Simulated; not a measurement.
Structure of hydrogenated liquid or glassy (it is in mid-quench) carbon (C60H16) (periodic cell): The frame is taken from the quench, at a set temperature of 2537 K (mean kinetic temperature of the ramp that ends there 2557 K), run with the CHGNet potential and a short-range wall. The volume is set by the preparation, not predicted. It is a model cell: composition and starting density were chosen by hand, and all elements were melted together. Levels lie close to the Fermi energy in this frame, and no moments were tried. The stretch lasted under a few ps.

```
C15H4
1.0
    8.41389     0.00000     0.00000
    0.00000     8.41389     0.00000
    0.00000     0.00000     8.41389
C H
60 16
Direct
  0.87129   0.63934   0.48622
  0.32524   0.81916   0.08450
  0.22457   0.60079   0.67698
  0.89560   0.09198   0.38997
  0.59337   0.70005   0.56273
  0.61348   0.62021   0.70680
  0.05851   0.97529   0.65431
  0.50162   0.24725   0.51797
  0.39634   0.35890   0.79514
  0.30620   0.07357   0.27583
  0.77837   0.67929   0.17968
  0.84644   0.52441   0.88852
  0.99639   0.62553   0.37836
  0.53858   0.97926   0.17264
  0.93592   0.87577   0.06630
  0.32234   0.91630   0.93573
  0.60508   0.23285   0.80086
  0.27986   0.19526   0.14835
  0.65605   0.14416   0.18104
  0.75560   0.16919   0.40414
  0.31662   0.84831   0.57881
  0.24659   0.52863   0.01446
  0.68819   0.79214   0.31151
  0.55597   0.58427   0.86938
  0.64741   0.08841   0.51099
  0.81347   0.09976   0.90628
  0.71984   0.18927   0.00507
  0.58841   0.90917   0.30693
  0.04241   0.50216   0.28126
  0.92853   0.01717   0.55283
  0.16279   0.38473   0.98127
  0.41126   0.51455   0.90826
  0.05568   0.96123   0.81268
  0.68423   0.46819   0.95582
  0.78062   0.60571   0.74410
  0.67769   0.27342   0.28278
  0.13939   0.27864   0.11556
  0.48640   0.27264   0.68151
  0.62643   0.30353   0.95753
  0.63357   0.44038   0.27562
  0.12347   0.35588   0.27543
  0.54283   0.97104   0.44695
  0.38019   0.93982   0.20855
  0.72082   0.10751   0.76949
  0.24802   0.65577   0.10803
  0.76787   0.02951   0.62192
  0.21500   0.10175   0.41196
  0.21708   0.30636   0.83366
  0.22415   0.98989   0.57504
  0.48193   0.82459   0.53933
  0.68144   0.54173   0.15125
  0.89629   0.58929   0.63112
  0.08922   0.35106   0.56523
  0.06282   0.49662   0.62167
  0.23817   0.75392   0.71621
  0.20691   0.86689   0.84610
  0.71894   0.71491   0.44602
  0.92171   0.95316   0.91371
  0.89848   0.72906   0.08253
  0.17065   0.29543   0.43122
  0.52704   0.35558   0.04868
  0.39538   0.22081   0.13326
  0.41907   0.33738   0.45789
  0.89453   0.59884   0.98177
  0.54705   0.58564   0.16907
  0.10018   0.66731   0.43280
  0.32876   0.61675   0.23299
  0.03753   0.91373   0.13799
  0.35290   0.04225   0.90046
  0.04216   0.74424   0.30416
  0.17583   0.18856   0.78723
  0.96826   0.08100   0.29700
  0.54973   0.94830   0.04507
  0.95896   0.44380   0.84106
  0.64601   0.48607   0.41021
  0.33908   0.53485   0.61912
```

Level of theory: PBE-D3(BJ), scalar-relativistic without spin-orbit coupling (plane waves to 420 eV, PAW). Sampling: one k-point at (1/4, 1/4, 1/4); Fermi-Dirac width 0.1 eV; no spin polarisation. One k-point is coarse where levels lie close to the Fermi energy, as here: forces can move by some tenths of an eV/Å on a denser mesh.

Question: What static pressure (without the ions' kinetic part) does the frame have on this sampling and cutoff?

Answer: 7.23 GPa

Question: Predict the force on each atom.

Answer: 
| atom | Fx | Fy | Fz |
|---|---|---|---|
| C1 | -4.44 | 2.21 | -3.41 |
| C2 | -0.84 | -0.15 | -0.29 |
| C3 | -0.60 | -3.72 | -2.61 |
| C4 | 0.48 | -1.51 | 4.98 |
| C5 | -1.28 | 2.36 | -0.68 |
| C6 | 2.90 | 0.06 | 4.59 |
| C7 | 1.03 | 3.19 | -6.62 |
| C8 | -0.21 | 0.02 | 4.43 |
| C9 | -8.90 | 2.51 | 1.97 |
| C10 | -5.01 | 1.24 | 1.81 |
| C11 | -1.39 | 2.24 | -1.10 |
| C12 | -2.12 | -3.14 | -3.02 |
| C13 | 2.74 | 3.64 | -3.40 |
| C14 | 3.17 | 5.33 | -5.72 |
| C15 | 3.61 | 2.75 | -1.07 |
| C16 | 2.41 | 0.35 | 3.56 |
| C17 | -0.19 | -2.59 | -4.94 |
| C18 | -1.73 | -3.21 | 1.08 |
| C19 | 0.16 | 0.48 | -4.23 |
| C20 | -1.78 | 0.79 | -3.14 |
| C21 | 1.20 | 0.68 | 2.89 |
| C22 | 3.89 | -2.41 | -6.09 |
| C23 | 5.01 | -4.92 | -3.77 |
| C24 | 0.46 | -1.02 | -0.94 |
| C25 | -1.26 | 2.97 | -1.18 |
| C26 | 0.50 | -3.37 | 0.31 |
| C27 | 4.54 | -6.85 | 9.57 |
| C28 | -0.04 | -2.06 | -1.87 |
| C29 | 1.40 | -3.56 | -1.27 |
| C30 | -2.89 | 0.76 | 0.33 |
| C31 | 0.79 | -0.96 | -1.50 |
| C32 | -4.41 | -3.46 | -1.93 |
| C33 | 0.02 | -2.75 | 2.54 |
| C34 | 2.22 | 4.95 | 2.24 |
| C35 | 2.88 | -2.34 | 0.44 |
| C36 | -0.87 | 0.83 | -0.25 |
| C37 | 1.98 | 1.21 | 2.72 |
| C38 | 2.08 | 1.30 | 1.67 |
| C39 | -3.77 | 4.75 | -1.35 |
| C40 | 3.49 | -4.83 | 4.93 |
| C41 | -3.78 | 3.33 | -0.31 |
| C42 | -1.15 | -1.56 | 3.88 |
| C43 | -2.20 | -1.87 | -1.06 |
| C44 | 1.17 | 0.93 | -1.88 |
| C45 | 3.87 | 4.88 | 6.19 |
| C46 | -1.36 | 2.19 | 3.34 |
| C47 | 1.95 | 0.83 | 3.29 |
| C48 | 3.96 | 0.28 | 0.87 |
| C49 | -2.39 | 0.62 | -4.06 |
| C50 | -2.39 | 2.32 | -0.12 |
| C51 | -3.26 | -0.05 | -2.63 |
| C52 | 2.74 | -1.92 | 0.32 |
| C53 | 1.35 | 0.50 | -1.71 |
| C54 | 0.53 | 2.31 | 3.63 |
| C55 | 0.92 | 0.43 | -0.71 |
| C56 | -5.41 | -2.11 | -3.83 |
| C57 | 2.28 | -2.47 | 5.11 |
| C58 | -0.06 | 4.04 | 0.83 |
| C59 | -4.90 | -1.45 | 3.22 |
| C60 | -1.84 | -4.59 | 0.98 |
| H61 | 0.00 | -2.10 | -1.51 |
| H62 | 3.31 | 1.30 | -2.78 |
| H63 | 1.01 | -1.74 | -0.47 |
| H64 | 1.15 | 0.79 | 0.28 |
| H65 | 0.87 | 1.00 | -1.42 |
| H66 | 2.54 | 0.00 | 2.13 |
| H67 | -2.02 | 0.85 | -1.59 |
| H68 | 0.37 | 0.49 | 0.47 |
| H69 | 0.49 | -0.44 | 1.68 |
| H70 | -1.68 | -1.09 | 0.71 |
| H71 | 0.18 | 0.99 | 0.70 |
| H72 | 2.32 | 0.19 | -2.97 |
| H73 | 1.46 | -0.72 | 0.59 |
| H74 | -2.45 | 0.98 | 1.65 |
| H75 | -0.40 | -0.45 | -2.71 |
| H76 | -2.38 | 1.51 | 0.19 |
(forces in eV/Å)
